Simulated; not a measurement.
# Worked sum: formation energy of the neutral Eu_Ga in GaN (wurtzite, P6₃mc)

We look at the formation energy of the neutral Eu_Ga in GaN (wurtzite, P6₃mc). Reaction: 64 GaN (wurtzite) + Eu (bcc) → cell A + Ga (Cmce).

A: a supercell of 128 sites of GaN (wurtzite, P6₃mc) with Eu on a Ga site (4 N at 2.23–2.25 Å); spin state with PBE: net moment 6.0 μB a cell.

Eu (bcc, Im-3m), 1 atom in the cell; spin state with PBE: net moment 7.3 μB a cell.

Method: PAW, neutral cells at 0 K with nuclei at rest, on structures from PBE. The program runs with its default PAW set. Other levels take these structures. The lattices are those relaxed with PBE, so at other levels the solids can be strained, which adds to the spread. Larger cells are relaxed from a start prepared with the learned potential CHGNet till forces fall under 0.03 eV/Å, which some starts already meet. A dispersion term (D3(BJ), or D4 for r2SCAN) was computed beside these levels and is taken off wherever the name lacks it. The runs are scalar-relativistic, without spin-orbit coupling. Runs with 4f elements can settle in higher electronic states, so these values are less sure. Spin states are those reached from the starting moments, not proven ground states. Mesh and cell size may move defect energies by 0.1 eV or more. The value holds for the reservoirs listed; other chemical potentials shift it. Cell A has symmetry P3m1 and got no random move, so less symmetric positions, which may lie lower, weren't tried.

Total energies of the cells in eV, at zero smearing width. They compare only within one column; the weights balance every element.

| cell | atoms | weight | r2SCAN | r2SCAN+D4 |
|---|---|---|---|---|
| A: GaN:Eu_Ga | 128 | +1 | -272277.11682 | -272295.29560 |
| Ga (Cmce) | 4 | +1/4 | -15161.02595 | -15161.62017 |
| GaN (wurtzite) | 128 | −1 | -267287.79256 | -267305.96898 |
| Eu (bcc) | 1 | −1 | -8780.16235 | -8780.21832 |

r2SCAN: (-272277.11682) + 1/4 × (-15161.02595) − (-267287.79256) − (-8780.16235) = 0.582 eV.

r2SCAN+D4: (-272295.29560) + 1/4 × (-15161.62017) − (-267305.96898) − (-8780.21832) = 0.487 eV.

What follows from the r2SCAN value: The value above is the Ga-rich limit, with Ga (Cmce) as reservoir. The host forms with -0.65 eV/atom at this level, so before it gives way to its other element Δμ(Ga) can go down to -0.65 × 2 = -1.30 eV (other compounds may narrow the range). The defect releases 1 Ga, so the Ga-poor limit is 0.58 + 1 × (-1.30) = -0.72 eV.

With the reservoirs of the reaction as written, and without entropy terms or charged states, the share of sites that hold the defect in equilibrium is exp(−0.58 eV/k_BT) = 1.2×10^-3 at 1000 K.
